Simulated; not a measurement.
Cl on the 1x1 (111) surface of fcc Pt, one in a 1x1 cell, started at the site 'top Pt'

Calculation: PBE (plane waves to 420 eV, PAW).

Slab: 4 Pt layers of one atom each (5 atoms with the Cl), 6.9 Å thick at the start under the adsorbate (thin: gaps and levels are the slab's own); k 12x12x1, smearing 0.1 eV, dipole-corrected; 2 atoms held, the rest relaxed; symmetry of the start imposed; no spin, no spin-orbit, no U, no dispersion correction. At the end it is bonded to Pt. In PBE it is, or lies within 0.03 eV of, the lowest of the starts that converged.

| Quantity | Value |
|---|---|
| adsorption energy against ½ Cl2(g) | -0.19 eV |
| work function of the top face | 5.30 eV |
| change of the work function | -0.38 eV |
| change of the step from the bottom to the top vacuum level, against the clean slab | -0.43 eV |
| energy released by relaxation | 0.058 eV |
| height of the binding atom over the mean of the host atoms within 0.3 Å of the top one | 2.306 Å |
| shortest distance from the binding atom to each of the top three Pt layers | Pt at 2.31 Å, Pt at 4.87 Å, Pt at 7.07 Å |
| largest move of a host atom | 0.02 Å |
| cost | about 40 core-seconds (a rough figure) |

A negative adsorption energy means that the adsorbate is more stable on the surface than in its reference.
